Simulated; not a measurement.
Base system: BP in the zinc blende structure (space group F-43m, No. 216; a = 4.537 Å). Axes: x, y, z lie along the cube axes.

The values are results of r2SCAN, no spin-orbit coupling, not measurements.

The change: biaxial strain +1.67 %, plane normal [111], relaxed out of plane (Cartesian); in-plane vectors clamped, the third vector and the atoms free.

Problem. Predict the new hole mass.

Solution. The hole mass comes out as 0.14 mₑ out of plane, 0.52 mₑ in plane (at Γ).

Problem. Predict the new ratio −ε⊥/ε∥.

Solution. The ratio −ε⊥/ε∥ amounts to 0.17.

The levels and masses belong to the bands next to the band gap. Effective masses come from finite differences of ±0.01 Å⁻¹. Stability against distortions was not tested.
